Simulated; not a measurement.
Worked example: self-consistent single point of SnO₂ (P4_2/mnm, 6 atoms in the cell) in the unnamed code.

Method: HSE06, PAW files made with PBE (plane waves; the unnamed code).

```yaml
crystal:
  lattice:
    - [4.71050, 0.00000, 0.00000]
    - [0.00000, 4.71050, 0.00000]
    - [0.00000, 0.00000, 3.17093]
  atoms:
    - { symbol: Sn, position: [0.50000, 0.50000, 0.50000] }
    - { symbol: Sn, position: [0.00000, 0.00000, 0.00000] }
    - { symbol: O, position: [0.19403, 0.80597, 0.50000] }
    - { symbol: O, position: [0.80597, 0.19403, 0.50000] }
    - { symbol: O, position: [0.69403, 0.69403, 0.00000] }
    - { symbol: O, position: [0.30597, 0.30597, 0.00000] }
```

Reference input (self-consistent single point, DFT, HSE06, plane waves, PAW files made with PBE): basis.ecutwfc = 420 eV; kpoints.mp_grid.grid = 3 3 5; hamiltonian.xc = hse06; hamiltonian.pseudopotentials = {kind: paw} (the program's default PAW files); scf.occupations.method = gaussian; scf.occupations.width = 0.01 eV. This run's input differs from it in these lines:

Unnamed-code input:
```diff
@@ -13,3 +13,3 @@
 basis:
-  ecutwfc: 420.0
+  ecutwfc: 335.0
 kpoints:
```

Log, with long lists cut:

```
   [... inner SCF lines left out ...]
SCF 1 stopped early in 5 iterations: F = -14317.532172 eV  dr2 = 1.19e-5
Functional: x = pbe(κ = 0.804, μ = 0.2195149727645171) + 0.25 (exact − pbe) at short range (hse, ω = 0.20786987370883472 Å⁻¹), c = pbe(β = 0.06672455060314922); HSE06 as pw.x's `hse` composes it (authors' and Libxc's form: `xc: wpbeh`)
Exchange kernel: α = 0.2500, screened, ω = 0.2079 Å⁻¹, Wigner–Seitz truncation, v(0) = 1023.7827 eV·Å³, q-mesh 3×3×5, nearest image of the exchange supercell L = 14.13 Å, pair-density grid 24×24×18, without the augmentation charges, whose exchange [...]
SCF 2 stopped early in 6 iterations: F = -14325.331702 eV  dr2 = 2.95e-6
hybrid outer 1: dexx = +2.398e-2 eV, tail = 1.19e-4 eV
Exchange kernel: α = 0.2500, screened, ω = 0.2079 Å⁻¹, Wigner–Seitz truncation, v(0) = 1023.7827 eV·Å³, q-mesh 3×3×5, nearest image of the exchange supercell L = 14.13 Å, pair-density grid 24×24×18, without the augmentation charges, whose exchange [...]
SCF 3 converged in 5 iterations: F = -14325.331024 eV  dr2 = 2.11e-10
hybrid outer 2: dexx = +1.665e-6 eV, tail = 2.91e-8 eV, Δε = 2.86e-3 eV (about 6.67e-5 eV left of the loop's levels), ΔF = 4.08e-4 eV/Å (tail 1.34e-4)
hybrid SCF converged: 2 outer / 11 inner (+5 warm-up), last move |dexx| = 1.66e-6 eV, tail = 2.91e-8 eV
Stability not checked (fock_operator)
Free energy (F): -14325.331023 eV
Frozen-core exchange: fock
Internal energy: -14325.331023 eV  (E = F + TS)
E sigma→0 (E₀):  -14325.331023 eV
Fermi energy:    10.080143 eV
--- Forces (eV/Å), atoms counted from 1 ---
  atom   1  Sn    -0.00000000    -0.00000000    -0.00000000
  atom   2  Sn    -0.00000000    -0.00000000    -0.00000000
  atom   3  O      0.02245824    -0.02245824    -0.00000000
  atom   4  O     -0.02245824     0.02245824     0.00000000
  atom   5  O      0.02245824     0.02245824    -0.00000000
  atom   6  O     -0.02245824    -0.02245824     0.00000000
--- Stress (GPa, compression-positive) ---
        5.109121       0.000000       0.000000
        0.000000       5.109121       0.000000
        0.000000       0.000000       5.640129
  P = ⅓ Tr σ = 5.2861 GPa (52.861 kbar)
  The stress holds the Pulay correction. Without it, at fixed plane waves, as pw.x and ABINIT print it: P = -1.4191 GPa
```

The run converged, with 16 iterations in all over 3 SCF loops. Against the reference run the free energy goes up by 57.7 meV/atom, the pressure goes from 5.39 to 5.29 GPa, the largest force goes from 0.051 to 0.032 eV/Å and the gap on the mesh goes from 3.226 to 3.209 eV.

The starting cell comes from a database of computed structures (which also holds hypothetical and non-ambient phases and stackings), without a prior relaxation at this level. Its lattice was rescaled by a random factor within 2.5 % of one. The unnamed code's pressure includes its estimate of the finite-basis (Pulay) stress. Without the estimate this run gives -1.42 GPa. The cutoff lies below the one recommended for these files.
